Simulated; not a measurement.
## How the cohesive energy of BaF₂ (model structure, started from the HfO2 type, Fm-3m, No. 225, 12 atoms in the cell) moves with the method

No measured value is used here.

```tsv
level (code)	value (eV/atom)	cell (Å³/atom)
LDA	6.01	18.41
PBE	5.29	20.31
PBEsol	5.52	19.27
PBE-D3(BJ)	5.43	19.92
r²SCAN+rVV10	5.56	19.51
```

Free atoms are spin-polarised, in the lowest state found; at levels without +SOC their spin–orbit coupling is left out.  Density-functional levels without +SOC have no spin–orbit coupling, which shifts binding energies of heavy elements. Each level is taken at its own relaxed cell. Cutoffs differ between the levels. The program's density-functional and Hartree–Fock values are scalar-relativistic unless marked +SOC, with PAW data made under PBE.

A model structure was made by putting elements into a prototype or built by hand; here it ended with the formula and space group of a phase in our tables.

The program is a quantum-chemistry and plane-wave code.
